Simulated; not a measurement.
## (Si,Sn): SnSi₃

A 64-atom cell of (Si,Sn) started in the diamond structure, site fractions Si 0.750, Sn 0.250, short-range order -0.04 among the nearest mixed sites (0 is random, a negative value favours unlike neighbours), space group P1 at the end.

The mixing enthalpy is taken against the end members in the diamond type, relaxed in the same cell and mesh.

Method: PBE (plane waves to 420 eV, PAW). No spin–orbit coupling. Its k-point mesh 2×2×2 shifted by 0.5, 0.5, 0.5, Fermi–Dirac width 0.01 eV.

* **volume per atom**: 23.83 Å³
* **Si–Si bonds (within 1.22 times the sum of covalent radii)**: 2.404 Å on average, from 2.349 to 2.502 (71)
* **Si–Sn bonds (within 1.22 times the sum of covalent radii)**: 2.594 Å on average, from 2.544 to 2.659 (50)
* **Sn–Sn bonds (within 1.22 times the sum of covalent radii)**: 2.752 Å on average, from 2.732 to 2.799 (7)
* **mixing enthalpy per site of the mixed sublattice**: 114 meV
* **departure of the mean lattice parameter from Vegard's line**: -0.2 %
* **PBE gap over the mesh and listed points off it**: 0.25 eV

```xyz
64
Lattice="11.5211 -0.0079 0.0056 -0.0079 11.4998 0.0028 0.0057 0.0028 11.5119" Properties=species:S:1:pos:R:3 pbc="T T T"
Si     5.7147     0.0033     0.0257
Si     8.4584     2.9577     0.1242
Si     8.6610     0.1042     2.7263
Si     0.1524    -0.0645     0.0590
Si     2.9731     2.8190     0.0148
Si     5.7340     5.7169     0.0131
Sn     8.5678     8.6656    -0.0253
Si     3.0034    -0.0468     2.7872
Si     5.6504     2.7146     2.7092
Si     8.6381     5.8423     2.7661
Si     5.6579     0.0476     5.8436
Sn     8.6602     2.7571     5.8933
Si     8.3552    -0.0522     8.6865
Sn     0.0360     5.7253     0.0133
Si     2.9403     8.6508     0.0107
Sn    -0.0061     2.9019     2.7704
Si     2.8950     5.7797     2.8302
Si     5.6300     8.5662     2.7275
Sn     0.1111     0.0003     5.6685
Sn     2.8561     2.8147     5.6372
Sn     5.6218     5.8897     5.6494
Si     8.7202     8.5016     5.6666
Si     2.9252    -0.0547     8.7042
Si     5.8575     2.7525     8.8525
Si     8.7268     5.6636     8.7468
Sn     0.0609     8.6341     2.9004
Si    -0.0937     5.7482     5.6587
Si     2.9981     8.7473     5.6741
Sn     0.1548     2.9666     8.6062
Si     2.9273     5.8214     8.9013
Si     5.6063     8.7368     8.7469
Si     0.0291     8.6466     8.8246
Si     7.1277     1.4222     1.3787
Si     9.8697     4.3567     1.4103
Si    10.0270     1.3586     4.2088
Si     1.6038     1.3520     1.3578
Si     4.3028     4.2636     1.4241
Si     7.0747     7.1128     1.4668
Si    10.1248    10.2201     1.4313
Si     4.3930     1.3150     4.1805
Sn     7.1641     4.2363     4.1096
Si    10.0116     7.0795     4.3017
Si     7.0339     1.3479     7.3369
Si    10.1222     4.4542     7.1985
Sn     9.9732     1.3919    10.1876
Si     1.6288     7.2064     1.4057
Si     4.3350    10.0559     1.3700
Si     1.4044     4.4996     4.2528
Si     4.1703     7.3376     4.1417
Sn     7.1726    10.0506     4.2620
Si     1.5807     1.3118     7.2793
Sn     4.3410     4.2723     7.4462
Sn     7.2455     7.2736     7.3561
Sn     9.9970     9.9981     7.3033
Si     4.3465     1.3898    10.1474
Si     7.2050     4.3014    10.1455
Si    10.1081     7.1665     9.9952
Si     1.6987    10.1013     4.2589
Sn     1.4676     7.2237     7.1940
Si     4.2899    10.0840     7.2234
Si     1.6816     4.2897    10.1867
Si     4.3448     7.2436    10.1792
Si     6.9621    10.1472    10.0700
Si     1.4959    10.0300    10.1471
```
